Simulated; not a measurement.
A periodic model of amorphous Si₃₀N₄₁La:

```
CELL_PARAMETERS angstrom
      9.36935     0.00000     0.00000
      0.00000     9.36935     0.00000
      0.00000     0.00000     9.36935
ATOMIC_POSITIONS crystal
  Si 0.13291 0.77925 0.50446
  Si 0.07255 0.51839 0.26405
  Si 0.80755 0.85726 0.15760
  Si 0.82566 0.65403 0.95596
  Si 0.74955 0.26180 0.63038
  Si 0.63494 0.12588 0.12374
  Si 0.35404 0.79688 0.76265
  Si 0.13589 0.16316 0.09348
  Si 0.39029 0.87621 0.46150
  Si 0.25468 0.45048 0.98506
  Si 0.62961 0.61131 0.71709
  Si 0.53603 0.56719 0.44007
  Si 0.16672 0.07477 0.40098
  Si 0.51971 0.62996 0.13210
  Si 0.32104 0.52540 0.64712
  Si 0.08394 0.87153 0.95765
  Si 0.61036 0.87669 0.95999
  Si 0.95776 0.42129 0.97867
  Si 0.10930 0.60455 0.78277
  Si 0.87896 0.00122 0.49499
  Si 0.34316 0.32522 0.39604
  Si 0.43532 0.31286 0.10366
  Si 0.34776 0.92474 0.15624
  Si 0.63664 0.28441 0.83644
  Si 0.28374 0.65065 0.29305
  Si 0.75222 0.43061 0.21298
  Si 0.59729 0.99754 0.66623
  Si 0.69573 0.82529 0.48498
  Si 0.90740 0.24830 0.32318
  Si 0.89549 0.10306 0.90818
  N  0.80317 0.89132 0.34334
  N  0.77359 0.92848 0.62398
  N  0.36662 0.73749 0.14815
  N  0.79827 0.48796 0.04586
  N  0.91558 0.43419 0.31384
  N  0.28067 0.87618 0.60851
  N  0.99458 0.23589 0.99561
  N  0.85999 0.19039 0.49574
  N  0.67166 0.64978 0.53526
  N  0.06132 0.15535 0.26799
  N  0.09873 0.49574 0.07764
  N  0.57479 0.25086 0.99930
  N  0.93911 0.78188 0.04857
  N  0.49125 0.92300 0.81085
  N  0.75211 0.24005 0.22226
  N  0.05353 0.95532 0.49714
  N  0.27415 0.26623 0.02415
  N  0.24055 0.20844 0.50095
  N  0.66348 0.74846 0.09810
  N  0.42953 0.43540 0.52374
  N  0.58071 0.17826 0.68051
  N  0.44925 0.24920 0.26862
  N  0.81133 0.22079 0.80076
  N  0.69715 0.72645 0.84384
  N  0.42616 0.49200 0.04490
  N  0.67030 0.42962 0.72223
  N  0.29511 0.96027 0.33061
  N  0.94736 0.55519 0.84282
  N  0.60512 0.52995 0.27159
  N  0.19661 0.75253 0.86631
  N  0.40901 0.69888 0.41670
  N  0.44219 0.63938 0.72750
  N  0.51223 0.98542 0.10354
  N  0.54925 0.93730 0.50017
  N  0.10844 0.70164 0.32927
  N  0.76212 0.00931 0.02687
  N  0.15212 0.62087 0.60533
  N  0.01743 0.99253 0.83788
  N  0.24310 0.46713 0.31520
  N  0.19698 0.98528 0.05857
  N  0.22591 0.45203 0.79878
  La 0.22212 0.13823 0.74390
```

Methods: PBE, scalar-relativistic without spin-orbit coupling; r2SCAN, scalar-relativistic without spin-orbit coupling; HSE06, scalar-relativistic without spin-orbit coupling. Neutral PBE cell, which sets geometry, pressure and energy: sampling: a 2×2×2 Γ-centred mesh; Fermi-Dirac width 0.02 eV; no spin polarisation. Exact exchange is cut at the faces of this 9 Å cell, which leaves hybrid gaps a finite-size error.

The cell was made by melting and quenching with the CHGNet potential and then relaxed with DFT. N atoms were pushed apart under 1.9 Å during the dynamics, to hinder bonds among them. The hot cell started wider than the set density and was brought back towards it in steps. It is the lowest in DFT energy of 2 quenches. It is a model cell: composition and starting density were chosen by hand, and all elements were melted together. No dispersion term was used. Its density started from a set value of 3.14 and ended at 3.14 g/cm³. The simulated quench (nominally 300 K/ps over its main leg) is rapid and tends to freeze in more defects than a deposited or slowly cooled glass has. Values belong to this one cell and scatter from quench to quench. The volume was free in the relaxation, at fixed shape.

Question: Give the pressure and the spacing of the highest filled and lowest empty levels.

Answer: 
```yaml
Pressure on a 2×2×2 Γ-centred mesh: 0.06 GPa
Largest force and stress component on that mesh (the relaxation ran on the zone centre alone): 0.09 eV/Å and 5.8 GPa
Level gap on a 2×2×2 Γ-centred mesh (PBE): 2.05 eV
Level gap at the zone centre (PBE): 2.12 eV
Level gap at the zone centre (r2SCAN): 2.53 eV
Level gap at the zone centre (HSE06): 3.49 eV
Distance between the nearest levels spread over more than a fifth of the atoms or a third of the atoms of their main element (six at least) (PBE, zone centre): 2.46 eV
```

Question: At PBE and the zone centre, how localised are the states just below and above the Fermi level (participation number: the atoms over which a state spreads)?

Answer: The highest filled state is spread over 8.3 atoms' worth, largest on N69, with weights by element (charge in smoothed Voronoi cells) N 0.90, Si 0.10, La 0.00. The lowest empty state is spread over 10.1 atoms' worth, largest on Si5, with weights by element (charge in smoothed Voronoi cells) Si 0.52, N 0.46, La 0.02.

At PBE the levels at the filled edge of the gap are localised (band-tail or defect states), and the nearest spread-out levels lie 2.5 eV apart at the zone centre.

Bonds are counted up to Si-Si 2.60 Å, Si-N 2.28 Å, Si-La 3.20 Å, N-N 1.70 Å, N-La 3.06 Å, La-La 3.96 Å. Two cations that share two anions don't count as bonded, nor two that share one unless they lie closer than Si-Si 2.38 Å, Si-La 3.11 Å, La-La 3.85 Å.

Added carriers, by PBE, scalar-relativistic without spin-orbit coupling run with an electronic-structure code on the zone centre alone. Charged cells keep the cell fixed and stand in a uniform background, with no image correction, at a width of 0.01 eV; where the count is odd the moment is locked at 1 μB, unless the neutral cell bore moments. Each starts from the undistorted neutral geometry alone. PBE's self-interaction favours spread-out carriers, so it can miss traps that a hybrid finds.

Question: What happens at PBE when the cell takes an extra electron and the atoms relax?

Answer: Relaxation lowers the charged cell by 0.70 eV. The largest moves are N56 0.33 Å, Si5 0.20 Å, N38 0.15 Å, Si11 0.12 Å. The level that holds the added charge spreads over 4.5 atoms' worth, most on Si5 (weight 0.43): a localised (trapped) carrier, which neighbours of that atom can share. No bond crosses its cut-off with a change of over 0.15 Å (metal-metal contacts aside). Made neutral again at that geometry, the cell lies +0.90 eV from the neutral start (a closed shell was imposed there, with levels 0.31 eV apart, so this is an upper bound).

Question: What happens at PBE when the cell takes a hole and the atoms relax?

Answer: Relaxation lowers the charged cell by 0.15 eV. The largest moves are N52 0.11 Å, Si6 0.10 Å, Si21 0.08 Å, Si25 0.06 Å. The level that was emptied spreads over 7.1 atoms' worth, most on N69 (weight 0.29): a partly localised carrier. No bond crosses its cut-off with a change of over 0.15 Å (metal-metal contacts aside). Made neutral again at that geometry, the cell lies +0.29 eV from the neutral start.

A PBE run started with 1 μB on atoms that lack a bond or may hold spare charge lost its moments; other starts weren't tried.
